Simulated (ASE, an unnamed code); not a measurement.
TiC (rock salt; ideal stoichiometry), cell Ti32C32, begun in the crystal structure [in the CHGNet run: it stayed crystalline; mean temperature 2514 K (target 2550 K); density 4.53 g/cm³, volume +8 % from the start crystal's; mean pressure -0.8 GPa against a target of 0], 2550 K. 6 frames were taken from MD with ASE with the machine-learned potential CHGNet 0.3.0 and computed both with PBE (unnamed code) and with the machine-learned potential CHGNet 0.3.0.

- plane-wave cutoff = 420 eV
- k-points = one point, (1/4, 1/4, 1/4)
- Fermi-Dirac width = 0.220 eV
- spin = not polarised; no spin-orbit coupling

The cell was prepared with CHGNet: settle: 800 steps of 1.0 fs, 2550 K, Langevin with a Berendsen-type barostat every 10 steps; hold: 300 steps, 2550 K, NVT (Langevin) at the mean cell. The single k-point off the zone centre breaks the cell's symmetry and adds a spurious shear stress. A crystal that survives a few picoseconds in a small periodic cell needn't be the stable phase at this temperature. On the run's last frame a denser k-mesh moved the forces by 0.082 eV/Å rms, the static pressure by -0.29 GPa and the free energy by -8 meV/atom, which is about how far such values are converged.

Task: Is the potential accurate for this state? Give its errors.

Result: 
| Quantity | Result |
|---|---|
| rms force component in DFT | 1.78 eV/Å |
| rms force difference, CHGNet less DFT | 0.373 eV/Å |
| relative force difference | 21 % |
| slope of CHGNet against DFT forces | 0.93 |
| rms difference of relative energies | 3.4 meV/atom |
| spread of DFT energies over the frames | 18.1 meV/atom |
| static pressure, CHGNet less DFT | -0.93 GPa |
| force difference by element | C 0.329, Ti 0.411 eV/Å |
Forces are off by 21 % of their rms size. The potential was trained on another code's PBE and PBE+U relaxation paths of database crystals (MPtrj), so part of the difference is that of settings: a denser k-mesh moves the DFT forces of one frame by 0.082 eV/Å rms and its pressure by -0.29 GPa.
